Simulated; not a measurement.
Take TiSi$_{2}$ (space group Cmcm, No. 63) as the base.

```
TiSi2
1.0
    1.77307    -6.78170     0.00000
    1.77307     6.78170     0.00000
    0.00000     0.00000     3.57984
Si Ti
4 2
Cartesian
  1.77307  -5.97909   2.68488
  1.77307   5.97909   0.89496
  1.77307   3.38704   2.68488
  1.77307  -3.38704   0.89496
  1.77307  -1.39956   2.68488
  1.77307   1.39956   0.89496
```

Cartesian axes are those of the cell as printed.

Calculations: PBE (plane waves to 420 eV, PAW, no spin-orbit coupling).

Strains are applied to the cell and any free atomic positions relax.

One change was made to it. Results:

```json
[
 {"quantity": "energy relative to the base (free energy F)", "base": "0 meV/atom", "after": "+11 meV/atom"},
 {"quantity": "largest internal atomic displacement", "base": "–", "after": "0.013 Å"},
 {"quantity": "pressure (mean of the normal stresses, compression positive)", "base": "0.0 GPa", "after": "2.7 GPa"}
]
```

Q: What was done to the base?
(A) uniaxial strain ε_xx = −2.68 %
(B) strain tensor (xx, yy, zz, yz, xz, xy) = (+0.81, −0.36, −2.02, −1.18, +0.90, −0.59) %
(C) uniaxial strain ε_zz = +4.30 %

A: B, strain tensor (xx, yy, zz, yz, xz, xy) = (+0.81, −0.36, −2.02, −1.18, +0.90, −0.59) %. For comparison, the energy relative to the base in the other runs: uniaxial strain ε_xx = −2.68 % gives +9.0 meV/atom; uniaxial strain ε_zz = +4.30 % gives +23 meV/atom.

Without a gap, meshes like the base's 14×14×13 leave anisotropic stresses uncertain by several tenths of a GPa, and small strain energies with them. No phonon test of stability was made. The final runs are not spin-polarised.

The program is an electronic-structure code.
